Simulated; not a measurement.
# Step by step: formation energy of the neutral O_N + V_N in Si3N4 (P6₃/m)

Consider the formation energy of the neutral O_N + V_N in Si3N4 (P6₃/m). Reaction: 24 Si3N4 (P6₃/m) + 1/2 O2 (gas) → cell A + N2 (gas).

A: a supercell of 168 sites of Si3N4 (P6₃/m) with one empty N site amid 3 Si; O on a N site (3 Si at 1.74–1.90 Å); the closest two of these centres are 3.1 Å apart; spin state with PBE: run without spin.

The program with PAW potentials; structures come from PBE relaxations, nuclei static, no net charge. The program runs with its default PAW set. Larger cells are relaxed from a start prepared with the learned potential CHGNet, on a coarser mesh till forces fall under 0.03 eV/Å, which some starts already meet. A dispersion term (D3(BJ), or D4 for r2SCAN) was computed beside these levels and is taken off wherever the name lacks it. Mesh and cell size may move defect energies by 0.1 eV or more. The value holds for the reservoirs listed; other chemical potentials shift it. Cell A has symmetry Pm within 0.02 Å and got no random move, so less symmetric positions, which may lie lower, weren't tried.

Total energies of the cells in eV, at zero smearing width. They compare only within one column; the weights balance every element.

```csv
cell,atoms,weight,PBE
A: Si3N4:O_N + V_N,167,+1,-82614.88608
Si3N4 (P6₃/m),168,−1,-82821.68674
N2 (gas),2,+1,-768.02626
O2 (gas),2,−1/2,-1129.93688
```

PBE: (-82614.88608) − (-82821.68674) + (-768.02626) − 1/2 × (-1129.93688) = 3.743 eV.

What follows from the PBE value: The value above is the N-rich limit, with N2 (gas) as reservoir. The host forms with -1.06 eV/atom at this level, so before it gives way to its other element Δμ(N) can go down to -1.06 × 7/4 = -1.86 eV (other compounds may narrow the range). The defect releases 2 N, so the N-poor limit is 3.74 + 2 × (-1.86) = 0.02 eV with oxygen still held at O2 gas. That is a formal bound: in such oxygen, silicon and Si3N4 would turn into SiO2. Equilibrium with SiO2 sets a lower oxygen potential, which raises the formation energy.
